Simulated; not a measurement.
A geometry from early in the relaxation of Sr on the 1x1 (100) surface of rock-salt ZrN (cut with top plane N + Zr), one in a 2x2 cell, started at the site 'bridge N-Zr (span 2.3 Å)'.

Host crystal: rock-salt ZrN, a metal or without a clear band gap (PBE).

```yaml
crystal:
  lattice:
    - [6.49788, 0.00000, 0.00000]
    - [0.00000, 6.49788, 0.00000]
    - [0.00000, 0.00000, 26.00000]
  atoms:
    - { symbol: N, position: [0.00000, 0.00000, 0.36606] }
    - { symbol: N, position: [0.00000, 0.50000, 0.36606] }
    - { symbol: N, position: [0.50000, 0.00000, 0.36606] }
    - { symbol: N, position: [0.50000, 0.50000, 0.36606] }
    - { symbol: Zr, position: [0.25000, 0.25000, 0.37177] }
    - { symbol: Zr, position: [0.25000, 0.75000, 0.37177] }
    - { symbol: Zr, position: [0.75000, 0.25000, 0.37177] }
    - { symbol: Zr, position: [0.75000, 0.75000, 0.37177] }
    - { symbol: N, position: [0.25000, 0.25000, 0.45426] }
    - { symbol: N, position: [0.25000, 0.75000, 0.45426] }
    - { symbol: N, position: [0.75000, 0.25000, 0.45426] }
    - { symbol: N, position: [0.75000, 0.75000, 0.45426] }
    - { symbol: Zr, position: [0.00000, 0.00000, 0.45700] }
    - { symbol: Zr, position: [0.00000, 0.50000, 0.45700] }
    - { symbol: Zr, position: [0.50000, 0.00000, 0.45700] }
    - { symbol: Zr, position: [0.50000, 0.50000, 0.45700] }
    - { symbol: N, position: [0.99960, 0.99960, 0.54651] }
    - { symbol: N, position: [0.99985, 0.49996, 0.54657] }
    - { symbol: N, position: [0.49996, 0.99985, 0.54657] }
    - { symbol: N, position: [0.49968, 0.49968, 0.54619] }
    - { symbol: Zr, position: [0.24949, 0.24949, 0.54333] }
    - { symbol: Zr, position: [0.24984, 0.75002, 0.54254] }
    - { symbol: Zr, position: [0.75002, 0.24984, 0.54254] }
    - { symbol: Zr, position: [0.74974, 0.74974, 0.54228] }
    - { symbol: N, position: [0.25016, 0.25016, 0.63325] }
    - { symbol: N, position: [0.25063, 0.74886, 0.63218] }
    - { symbol: N, position: [0.74886, 0.25063, 0.63218] }
    - { symbol: N, position: [0.74840, 0.74840, 0.63211] }
    - { symbol: Zr, position: [0.99864, 0.99864, 0.63008] }
    - { symbol: Zr, position: [0.99952, 0.50037, 0.62989] }
    - { symbol: Zr, position: [0.50037, 0.99952, 0.62989] }
    - { symbol: Zr, position: [0.49930, 0.49930, 0.62925] }
    - { symbol: Sr, position: [0.13924, 0.13924, 0.76589] }
```

Model: 33-atom slab, 7.0 Å thick at the start under the adsorbate (thin: gaps and levels are the slab's own), 5x5x1 mesh, Fermi-Dirac 0.1 eV, dipole correction, one frame; symmetry of the start imposed; no spin, no spin-orbit, no U, no dispersion correction.

Which of the free atoms feel forces over three tenths of the largest in PBE run with an electronic-structure code, and what are they? Held atoms (counted from 1): 1, 2, 3, 4, 5, 6, 7, 8, 9, 10, 11, 12, 13, 14, 15, 16.



| atom | Fx (eV/Å) | Fy | Fz |
|---|---|---|---|
| Sr33 | 0.10 | 0.10 | -0.32 |
| Zr21 | -0.03 | -0.03 | 0.21 |
| Zr22 | -0.03 | 0.02 | 0.18 |
| Zr23 | 0.02 | -0.03 | 0.18 |
| Zr24 | 0.03 | 0.03 | 0.16 |
| N28 | 0.03 | 0.03 | 0.15 |
| Zr30 | 0.02 | -0.10 | -0.10 |
| Zr31 | -0.10 | 0.02 | -0.10 |
| Zr32 | -0.02 | -0.02 | -0.11 |
